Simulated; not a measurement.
# La₂S₃ (Pnma, No. 62)

Computed with HSE06 (PAW).

Settings: plane-wave cutoff 500 eV, 4×6×2 k mesh (along the axes of the cell as run), gaussian smearing 0.02 eV, scalar-relativistic PAW data made under PBE.

Cell (relaxed with r²SCAN):

```xyz
20
Lattice="7.6302 0.0000 0.0000 0.0000 4.1625 0.0000 0.0000 0.0000 15.9168" Properties=species:S:1:pos:R:3 pbc="T T T"
La     1.1140     1.0406    12.6584
La     6.5162     3.1219     3.2584
La     2.7011     3.1219     4.7000
La     4.9291     1.0406    11.2168
La     5.8315     1.0406     7.2564
La     1.7987     3.1219     8.6604
La     5.6138     3.1219    15.2148
La     2.0164     1.0406     0.7020
S      2.8340     1.0406     6.8898
S      4.7962     3.1219     9.0270
S      0.9811     3.1219    14.8482
S      6.6491     1.0406     1.0686
S      1.1156     1.0406     3.4950
S      6.5146     3.1219    12.4219
S      2.6995     3.1219    11.4534
S      4.9307     1.0406     4.4634
S      3.7259     3.1219     1.7415
S      3.9043     1.0406    14.1753
S      0.0892     1.0406     9.6999
S      7.5410     3.1219     6.2169
```

```json
{
  "band_gap": "1.76 eV (on the SCF k mesh)"
}
```

Measured, for comparison: band gap 2.73 eV (temperature not stated, no zero-point or thermal correction; as tabulated in Kim et al. (2020), doi:10.1038/s41597-020-00723-8).

Note: cell and atoms aren't relaxed at this level (largest force component 0.04 eV/Å, pressure -0.9 GPa).

Spin–orbit coupling is not included.

Static lattice: no zero-point or thermal effects.

It cost roughly 50 core-minutes of CPU time.
